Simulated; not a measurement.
**Defect calculation: Si interstitial in zinc-blende BN**

Calculation: PBE, PAW (plane waves to 420 eV). Cell: 64 sites, 2×2×2 repeats of a cell of 8 atoms; final energies on a 2×2×2 shifted mesh. Site at the start: void with 4N nearest. Energies of charged states are corrected for periodic images (point charge plus alignment at distant sites). Dielectric constants: PBE linear response of the host. Host gap at this level: 4.46 eV. These values are not converged in cell size to better than tenths of an eV. Levels are measured in PBE's own, too narrow, gap. Spin–orbit coupling is left out. Each state is the lowest found from its start.

Formation energies E_f are given with the Fermi level at the valence-band maximum. Chemical conditions: N-rich (Δμ(Si) = -2.47 eV, bounded by beta Si3N4; only phases computed here count, gases as isolated molecules at 0 K). Reference phases: Si: silicon.

The name describes the start; the neighbours show where the atoms ended.

Charges with a result: +3, +2, +1, 0. Others weren't obtained, and one of them could lie lower, also by skipping a charge.

```json
[
 {"charge": "+3†", "moment (μB)": "1.0", "largest move off a lattice site (Å)": "0.39", "neighbours of the last Si atom of the defect at the end (Å)": "N 1.66, N 1.66, N 1.76, N 1.76, B 1.85", "image correction with alignment (eV)": "4.51", "E_f, N-rich (eV)": "–"},
 {"charge": "+2", "moment (μB)": "not spin-polarised", "largest move off a lattice site (Å)": "0.47", "neighbours of the last Si atom of the defect at the end (Å)": "N 1.67, N 1.67, B 1.74, N 1.87, N 1.87", "image correction with alignment (eV)": "2.31", "E_f, N-rich (eV)": "14.88"},
 {"charge": "+1†", "moment (μB)": "1.0", "largest move off a lattice site (Å)": "0.53", "neighbours of the last Si atom of the defect at the end (Å)": "N 1.67, N 1.67, B 1.72", "image correction with alignment (eV)": "0.83", "E_f, N-rich (eV)": "–"},
 {"charge": "0", "moment (μB)": "not spin-polarised", "largest move off a lattice site (Å)": "0.61", "neighbours of the last Si atom of the defect at the end (Å)": "N 1.71, N 1.73, B 1.76, B 1.83, N 1.85", "image correction with alignment (eV)": "0.00", "E_f, N-rich (eV)": "20.67"}
]
```

† Not settled in this cell, so no level is given: charge +3: an image correction of 4.5 eV; charge +1: carriers not clearly localised.

Flagged in the runs: a strain field that reaches the edge of the cell.
